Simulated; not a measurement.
Seebeck coefficient (μV/K, mean over directions) of n-type CdTe (F-43m) against carrier density, PBE with spin-orbit coupling, rigid bands. Computed gap 0.49 eV; densities at which minority carriers matter at this gap, or further valleys turn the trend, are left out. Conductivity mass 0.064 mₑ (harmonic mean over directions), N_c = 3.5e17 cm⁻³ at 300 K.

```tsv
electron density	300 K	500 K
1e18 cm⁻³	…	-211
3e18 cm⁻³	-87	-137
1e19 cm⁻³	…	-80
3e19 cm⁻³	-29	-49
1e20 cm⁻³	-18	-30
3e20 cm⁻³	…	-30
```

Q: Fill in the missing entries.

A: 
- 1e18 cm⁻³, 300 K: -147
- 1e19 cm⁻³, 300 K: -48
- 3e20 cm⁻³, 300 K: -14

Rigid bands with a gap fixed in temperature, one relaxation time for all states, no polarons or phonon drag, and whether or not such doping can be reached. Geometry: cell and atoms relaxed with PBEsol.
